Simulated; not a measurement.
A set of cells, compared by their band gap.

Cell A: SiC (Pm-3n), 12 atoms in the cell; this is a structure built by hand that this text hasn't matched to a measured one, k-point mesh 6×6×6 on the run's own vectors.
```xyz
12
Lattice="5.3571 0.0000 0.0000 0.0000 5.3571 0.0000 0.0000 0.0000 5.3571" Properties=species:S:1:pos:R:3 pbc="T T T"
C      1.3393     0.0000     2.6785
C      4.0178     0.0000     2.6785
C      2.6785     1.3393     0.0000
C      2.6785     4.0178     0.0000
C      0.0000     2.6785     1.3393
C      0.0000     2.6785     4.0178
Si     0.0000     1.3393     2.6785
Si     0.0000     4.0178     2.6785
Si     1.3393     2.6785     0.0000
Si     4.0178     2.6785     0.0000
Si     2.6785     0.0000     4.0178
Si     2.6785     0.0000     1.3393
```

Cell B: SiC (Fm-3c), 48 atoms in the cell; this is a structure built by hand that this text hasn't matched to a measured one, k-point mesh 4×4×4 on the run's own vectors.
```yaml
crystal:
  lattice:
    - [10.17199, 0.00000, 0.00000]
    - [5.08600, 8.80920, 0.00000]
    - [5.08600, 2.93640, 8.30540]
  atoms:
    - { symbol: C, position: [0.28120, 0.91532, 0.08468] }
    - { symbol: C, position: [0.78120, 0.41532, 0.21880] }
    - { symbol: Si, position: [0.40676, 0.77760, 0.22240] }
    - { symbol: Si, position: [0.90676, 0.27760, 0.09324] }
    - { symbol: C, position: [0.71880, 0.08468, 0.91532] }
    - { symbol: Si, position: [0.09324, 0.72240, 0.90676] }
    - { symbol: Si, position: [0.59324, 0.22240, 0.77760] }
    - { symbol: C, position: [0.21880, 0.58468, 0.78120] }
    - { symbol: C, position: [0.08468, 0.28120, 0.91532] }
    - { symbol: C, position: [0.21880, 0.78120, 0.41532] }
    - { symbol: Si, position: [0.22240, 0.40676, 0.77760] }
    - { symbol: Si, position: [0.09324, 0.90676, 0.27760] }
    - { symbol: C, position: [0.91532, 0.71880, 0.08468] }
    - { symbol: Si, position: [0.90676, 0.09324, 0.72240] }
    - { symbol: Si, position: [0.77760, 0.59324, 0.22240] }
    - { symbol: C, position: [0.78120, 0.21880, 0.58468] }
    - { symbol: Si, position: [0.27760, 0.09324, 0.90676] }
    - { symbol: C, position: [0.91532, 0.08468, 0.28120] }
    - { symbol: C, position: [0.41532, 0.21880, 0.78120] }
    - { symbol: Si, position: [0.77760, 0.22240, 0.40676] }
    - { symbol: Si, position: [0.72240, 0.90676, 0.09324] }
    - { symbol: Si, position: [0.22240, 0.77760, 0.59324] }
    - { symbol: C, position: [0.58468, 0.78120, 0.21880] }
    - { symbol: C, position: [0.08468, 0.91532, 0.71880] }
    - { symbol: Si, position: [0.77760, 0.40676, 0.59324] }
    - { symbol: Si, position: [0.27760, 0.90676, 0.72240] }
    - { symbol: C, position: [0.91532, 0.28120, 0.71880] }
    - { symbol: C, position: [0.41532, 0.78120, 0.58468] }
    - { symbol: Si, position: [0.22240, 0.59324, 0.40676] }
    - { symbol: C, position: [0.58468, 0.21880, 0.41532] }
    - { symbol: C, position: [0.08468, 0.71880, 0.28120] }
    - { symbol: Si, position: [0.72240, 0.09324, 0.27760] }
    - { symbol: Si, position: [0.59324, 0.77760, 0.40676] }
    - { symbol: Si, position: [0.72240, 0.27760, 0.90676] }
    - { symbol: C, position: [0.71880, 0.91532, 0.28120] }
    - { symbol: C, position: [0.58468, 0.41532, 0.78120] }
    - { symbol: Si, position: [0.40676, 0.22240, 0.59324] }
    - { symbol: C, position: [0.41532, 0.58468, 0.21880] }
    - { symbol: C, position: [0.28120, 0.08468, 0.71880] }
    - { symbol: Si, position: [0.27760, 0.72240, 0.09324] }
    - { symbol: C, position: [0.78120, 0.58468, 0.41532] }
    - { symbol: Si, position: [0.40676, 0.59324, 0.77760] }
    - { symbol: Si, position: [0.90676, 0.72240, 0.27760] }
    - { symbol: C, position: [0.28120, 0.71880, 0.91532] }
    - { symbol: C, position: [0.21880, 0.41532, 0.58468] }
    - { symbol: C, position: [0.71880, 0.28120, 0.08468] }
    - { symbol: Si, position: [0.09324, 0.27760, 0.72240] }
    - { symbol: Si, position: [0.59324, 0.40676, 0.22240] }
```

Cell C: SiC (Fd-3), 48 atoms in the cell; this is a structure built by hand that this text hasn't matched to a measured one, k-point mesh 4×4×4 on the run's own vectors.
```
CELL_PARAMETERS angstrom
     10.58716     0.00000     0.00000
      5.29358     9.16875     0.00000
      5.29358     3.05625     8.64438
ATOMIC_POSITIONS crystal
  C  0.38878 0.04573 0.84737
  C  0.84737 0.38878 0.04573
  C  0.04573 0.84737 0.38878
  Si 0.96625 0.60718 0.14122
  Si 0.60718 0.14122 0.96625
  Si 0.14122 0.96625 0.60718
  C  0.04573 0.38878 0.21812
  C  0.38878 0.84737 0.21812
  C  0.84737 0.04573 0.21812
  Si 0.14122 0.78535 0.96625
  Si 0.96625 0.78535 0.60718
  Si 0.60718 0.78535 0.14122
  C  0.21812 0.84737 0.04573
  C  0.21812 0.04573 0.38878
  C  0.21812 0.38878 0.84737
  Si 0.60718 0.96625 0.78535
  Si 0.14122 0.60718 0.78535
  Si 0.96625 0.14122 0.78535
  C  0.84737 0.21812 0.38878
  C  0.04573 0.21812 0.84737
  C  0.38878 0.21812 0.04573
  Si 0.78535 0.14122 0.60718
  Si 0.78535 0.96625 0.14122
  Si 0.78535 0.60718 0.96625
  C  0.15263 0.78188 0.61122
  C  0.61122 0.15263 0.78188
  C  0.78188 0.61122 0.15263
  Si 0.21465 0.85878 0.39282
  Si 0.85878 0.39282 0.21465
  Si 0.39282 0.21465 0.85878
  C  0.61122 0.95427 0.15263
  C  0.78188 0.95427 0.61122
  C  0.15263 0.95427 0.78188
  Si 0.85878 0.21465 0.03375
  Si 0.39282 0.85878 0.03375
  Si 0.21465 0.39282 0.03375
  C  0.78188 0.15263 0.95427
  C  0.15263 0.61122 0.95427
  C  0.61122 0.78188 0.95427
  Si 0.03375 0.39282 0.85878
  Si 0.03375 0.21465 0.39282
  Si 0.03375 0.85878 0.21465
  C  0.95427 0.61122 0.78188
  C  0.95427 0.78188 0.15263
  C  0.95427 0.15263 0.61122
  Si 0.39282 0.03375 0.21465
  Si 0.21465 0.03375 0.85878
  Si 0.85878 0.03375 0.39282
```

Computed with an electronic-structure code (plane waves, PAW), the program's default PAW set, cutoff 420 eV, 500 eV for r2SCAN. The structures are at rest with PBE; other levels are single points on them. Neutral cells; Fermi-Dirac smearing of at most 0.05 eV in the solids, energies taken to zero width. The lattices are those relaxed with PBE, so at other levels the solids can be strained, which adds to the spread. Larger cells are relaxed from a start prepared with the learned potential CHGNet, on a coarser mesh till forces fall under 0.03 eV/Å, which some starts already meet. No structure search was made; lower ones may exist. A dispersion term ran beside these levels; it doesn't touch the electrons. Gaps are highest filled to lowest empty Kohn-Sham level on the run's k-point mesh, states of defects and surfaces included; edges off the mesh make the true gap smaller, and under 0.08 eV counts as none.

Problem. Predict the band gap (eV) of each cell with r2SCAN.

Solution. 
```tsv
cell	r2SCAN
A	2.12
B	2.35
C	2.50
```

With r2SCAN the value is lowest for A and highest for C.

Problem. Does the picture change with the functional?

Solution. 
| cell | PBE |
|---|---|
| A | 1.90 |
| B | 2.12 |
| C | 2.21 |

With PBE the value is lowest for A and highest for C.

The program is a code for electronic structure.
